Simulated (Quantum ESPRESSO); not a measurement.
A self-consistent single point of Te2Pt (P-3m1, 3 atoms in the cell) with Quantum ESPRESSO.

Method: LDA (PZ), GBRV 1.5 ultrasoft (LDA) pseudopotentials (plane waves; Quantum ESPRESSO).

```yaml
crystal:
  lattice:
    - [4.03564, 0.00000, 0.00000]
    - [-2.01782, 3.49497, 0.00000]
    - [0.00000, 0.00000, 5.46310]
  atoms:
    - { symbol: Te, position: [0.66667, 0.33333, 0.75086] }
    - { symbol: Te, position: [0.33333, 0.66667, 0.24914] }
    - { symbol: Pt, position: [0.00000, 0.00000, 0.00000] }
```

Reference input (self-consistent single point, DFT, PBE, plane waves, SSSP 1.1.2 efficiency (PBE) pseudopotentials): ecutwfc = 40 Ry; ecutrho = 320 Ry; occupations = smearing; smearing = fd; degauss = 0.0073499 Ry; potentials = {Te: Te_pbe_v1.uspp.F.UPF, Pt: pt_pbe_v1.4.uspp.F.UPF}; K_POINTS = automatic 9 9 6 0 0 0; conv_thr = 1e-09 Ry; mixing_beta = 0.3. This run's input differs from it in these lines:

```diff
@@ -25,4 +25,4 @@
 ATOMIC_SPECIES
-Te   127.6000  Te_pbe_v1.uspp.F.UPF
-Pt   195.0840  pt_pbe_v1.4.uspp.F.UPF
+Te   127.6000  te_lda_v1.uspp.F.UPF
+Pt   195.0840  pt_lda_v1.4.uspp.F.UPF
 ATOMIC_POSITIONS {bohr}
```

Output, abridged:

```
     Self-consistent Calculation

     iteration #  1     ecut=    40.00 Ry     beta= 0.30

     negative rho (up, down):  1.783E-01 0.000E+00

     total energy              =    -263.47938152 Ry
     estimated scf accuracy    <       1.79411352 Ry

     iteration #  2     ecut=    40.00 Ry     beta= 0.30

     negative rho (up, down):  1.786E-01 0.000E+00

     total energy              =    -263.91541758 Ry
     estimated scf accuracy    <       0.50345961 Ry

     iteration #  3     ecut=    40.00 Ry     beta= 0.30

     negative rho (up, down):  1.762E-01 0.000E+00

     total energy              =    -263.95755119 Ry
     estimated scf accuracy    <       0.02984763 Ry

   [... 9 blocks of this kind left out ...]

     iteration # 13     ecut=    40.00 Ry     beta= 0.30

     negative rho (up, down):  1.746E-01 0.000E+00

     total energy              =    -263.96430483 Ry
     estimated scf accuracy    <          3.0E-09 Ry

     iteration # 14     ecut=    40.00 Ry     beta= 0.30

     negative rho (up, down):  1.746E-01 0.000E+00
     End of self-consistent calculation

     the Fermi energy is     9.9617 ev

!    total energy              =    -263.96430483 Ry
     estimated scf accuracy    <          7.9E-10 Ry
     smearing contrib. (-TS)   =      -0.00289877 Ry
     internal energy E=F+TS    =    -263.96140606 Ry

     convergence has been achieved in  14 iterations

     negative rho (up, down):  1.746E-01 0.000E+00

     Forces acting on atoms (cartesian axes, Ry/au):

     atom    1 type  1   force =     0.00000000    0.00000000   -0.00327073
     atom    2 type  1   force =    -0.00000000    0.00000000    0.00327073
     atom    3 type  2   force =     0.00000000   -0.00000000    0.00000000

     Total force =     0.004626     Total SCF correction =     0.000046

     negative rho (up, down):  1.746E-01 0.000E+00
          total   stress  (Ry/bohr**3)                   (kbar)     P=      -25.94
  -0.00014740   0.00000000  -0.00000000          -21.68        0.00       -0.00
   0.00000000  -0.00014740  -0.00000000            0.00      -21.68       -0.00
  -0.00000000  -0.00000000  -0.00023429           -0.00       -0.00      -34.47

   JOB DONE.
```

The run converged in 14 iterations. Against the reference run the pressure goes from 3.34 to -2.59 GPa and the largest force goes from 0.460 to 0.084 eV/Å.

The starting cell comes from a database of computed structures (which also holds hypothetical and non-ambient phases and stackings), without a prior relaxation at this level. Its lattice was rescaled by a random factor within 2.5 % of one. Spin polarisation is off.

Cost on one core of a shared machine: roughly 80 s.
